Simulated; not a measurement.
Starting geometry of a relaxation of a model of amorphous In$_{9}$Ga$_{9}$Zn$_{9}$O$_{35}$H, as a machine-learned potential (CHGNet) left it. It is a model cell: composition and starting density were chosen by hand, and all elements were melted together. Formal charges leave 3 electrons over.

```xyz
63
Lattice="9.2324 0.0000 0.0000 0.0000 9.2324 0.0000 0.0000 0.0000 9.2324" Properties=species:S:1:pos:R:3 pbc="T T T"
In     0.2381     5.0003     6.0246
In     8.7992     8.2526     5.7839
In     8.0001     3.6543     0.3321
In     6.6626     5.8604     7.1548
In     6.4800     4.0005     3.8006
In     0.9845     0.4011     2.1887
In     7.1765     2.2342     6.4317
In     4.2252     2.2250     7.7473
In     4.8110     0.9036     4.3198
Ga     2.1063     0.1345     7.9359
Ga     3.3485     3.1116     2.0863
Ga     2.9499     6.4936     7.4028
Ga     8.2803     0.2702     8.8823
Ga     1.9088     4.0037     8.3629
Ga     0.7231     3.9873     2.7946
Ga     8.5099     6.7407     2.9610
Ga     2.4603     6.2998     1.6224
Ga     5.5208     6.8566     4.4625
Zn     3.1505     4.3692     4.7615
Zn     7.3065     0.7136     2.7833
Zn     5.6863     5.5124     1.3287
Zn     0.0235     6.5323     9.1418
Zn     5.2832     8.5648     7.4693
Zn     5.8186     2.0131     0.9148
Zn     2.2361     7.9309     4.4544
Zn     4.1761     8.5820     1.3253
Zn     1.7133     1.8718     5.1440
O      6.7379     7.5434     5.7150
O      1.4867     2.4528     1.9178
O      6.7081     6.2100     3.0842
O      2.4168     4.8520     6.6169
O      7.8751     1.5549     0.9222
O      0.9172     3.5941     4.6245
O      0.7983     8.9297     9.2231
O      0.9085     0.2511     4.4446
O      2.3531     8.0659     2.3572
O      2.2263     1.7873     7.0612
O      8.4530     0.7025     7.0746
O      0.1386     3.7377     7.9585
O      6.2489     2.8574     8.3500
O      6.7409     8.4209     8.9037
O      6.7923     1.8830     4.2904
O      8.4271     8.4714     2.3256
O      5.2418     3.6342     2.0078
O      4.7351     6.7006     7.4709
O      8.7526     6.6217     7.2572
O      4.1977     8.1313     4.4936
O      3.4356     2.4488     4.0086
O      5.3528     1.0017     6.4094
O      4.2265     6.6739     1.2015
O      2.0817     7.9699     6.6705
O      8.1357     3.8415     2.4622
O      3.3262     3.3414     0.0898
O      4.9516     5.1153     4.8296
O      7.1991     5.6345     0.0455
O      0.4639     5.8852     1.7706
O      5.3314     0.6209     2.2224
O      0.3556     6.6542     4.5212
O      2.5863     4.7624     2.7629
O      1.9995     5.8992     8.9527
O      3.8223     0.2438     8.7307
O      7.4274     4.2989     5.8180
H      6.8828     7.4987     9.2308
```

All values below come from PBE, scalar-relativistic without spin-orbit coupling (plane waves to 420 eV, PAW). Sampling: the zone centre alone; Fermi-Dirac width 0.02 eV; collinear spin, started from a total moment of 1 μB (at the end a net moment of 1.0 μB). The cell is held.

Neighbours within In-In 3.12 Å, In-Ga 2.90 Å, In-Zn 2.90 Å, In-O 2.58 Å, In-H 2.08 Å, Ga-Ga 2.68 Å, Ga-Zn 2.68 Å, Ga-O 2.42 Å, Ga-H 1.84 Å, Zn-Zn 2.68 Å, Zn-O 2.54 Å, Zn-H 1.84 Å, O-O 1.58 Å, O-H 1.16 Å, H-H 0.90 Å count as bonded. Two cations that share two anions don't count as bonded, nor two that share one unless they lie closer than In-In 3.04 Å, In-Ga 2.82 Å, In-Zn 2.82 Å, Ga-Ga 2.61 Å, Ga-Zn 2.61 Å, Zn-Zn 2.61 Å.

### Question
What does the relaxation do?

### Answer
The energy falls by 15 meV/atom in 17 steps, and the largest force component goes from 0.74 to 0.014 eV/Å. The calculation finished and met its thresholds. Stress components of up to 4.8 GPa stay. Mean coordination at one set of cut-offs (metal atoms count anions alone where O, N, F or Cl are present): In 5.22 to 5.22, Ga 4.33 to 4.33, Zn 4.44 to 4.33, O 3.63 to 3.60, H 1.00 to 1.00.

### Question
Which 12 atoms move most, and how (Å, apart from the cell's own change and a common shift)?

### Answer

| atom | dx | dy | dz |
|---|---|---|---|
| In8 | 0.24 | 0.79 | -0.55 |
| Zn24 | -0.78 | -0.27 | -0.45 |
| H63 | -0.17 | 0.46 | 0.34 |
| Zn22 | -0.10 | -0.43 | -0.18 |
| O43 | -0.11 | 0.11 | 0.44 |
| O33 | -0.32 | -0.29 | 0.15 |
| O40 | 0.10 | -0.37 | 0.05 |
| O32 | 0.35 | -0.11 | 0.09 |
| Ga15 | 0.00 | -0.31 | 0.17 |
| O55 | -0.16 | -0.25 | -0.16 |
| O56 | -0.10 | 0.24 | -0.21 |
| Zn20 | -0.18 | 0.13 | -0.24 |
